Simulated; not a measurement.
Functionals compared on the (11-20) surface of Ti3Al in its 1x1 cell (cut with top plane 4 Ti, bottom plane 4 Ti), outermost plane spacing 0.05 Å in the ideal cut (one of several cuts of this face), with 4 Ti a cell over the bulk's ratio, in the program (plane waves, PAW). The structure was relaxed with PBE; the other rows are single points on it. Cutoff 420 eV (500 eV for r2SCAN).

Set-up: 36 atoms, Al8Ti28, 11.6 Å thick at the start; mesh 8x4x1; 0.1 eV smearing; dipole correction on; all atoms relaxed; held to the start's symmetry, so lower structures may exist; no spin, no spin-orbit, no U. These notes are the PBE run's.

| functional | work function of the top face (eV) | rough cost of the single point |
|---|---|---|
| PBE | 3.29 | – |
| LDA | 3.53 | about 7 core-minutes (a rough figure) |
| PBEsol | 3.34 | about 7 core-minutes (a rough figure) |
| RPBE | ___ | very roughly 8 core-minutes |
| r2SCAN | 3.24 | roughly 17 core-minutes |

### Question
What belongs in the gaps?

### Answer

- RPBE, work function of the top face (eV): 3.14

The program is a code for electronic structure.
